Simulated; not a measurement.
Consider W in the bcc (W type) structure (space group Im-3m, No. 229; relaxed with 0.1 eV smearing).

```
CELL_PARAMETERS angstrom
     -1.59190     1.59190     1.59190
      1.59190    -1.59190     1.59190
      1.59190     1.59190    -1.59190
ATOMIC_POSITIONS crystal
  W  0.00000 0.00000 0.00000
```

Cartesian axes are those of the cell as printed.

Computed with PBE, no SOC.

Strains are applied to the cell and any free atomic positions relax; under biaxial strain the out-of-plane vector relaxes too.

One change was made to it. Results:

The energy rises by 1.4 meV/atom; the shortest interatomic distance rises by 0.6 pm (275.7 pm → 276.3 pm).

Q: What was done to the base?
A) biaxial strain −3.00 %, plane normal [001], relaxed out of plane
B) biaxial strain +2.50 %, plane normal [001], relaxed out of plane
C) biaxial strain −2.50 %, plane normal [001], relaxed out of plane
D) biaxial strain +0.50 %, plane normal [001], relaxed out of plane
E) biaxial strain −1.50 %, plane normal [001], relaxed out of plane

A: D, biaxial strain +0.50 %, plane normal [001], relaxed out of plane. For comparison, the energy relative to the base in the other runs: biaxial strain −2.50 %, plane normal [001], relaxed out of plane gives +36 meV/atom; biaxial strain −1.50 %, plane normal [001], relaxed out of plane gives +13 meV/atom; biaxial strain −3.00 %, plane normal [001], relaxed out of plane gives +52 meV/atom; biaxial strain +2.50 %, plane normal [001], relaxed out of plane gives +33 meV/atom.

Stability against distortions was not tested. The final runs are not spin-polarised.
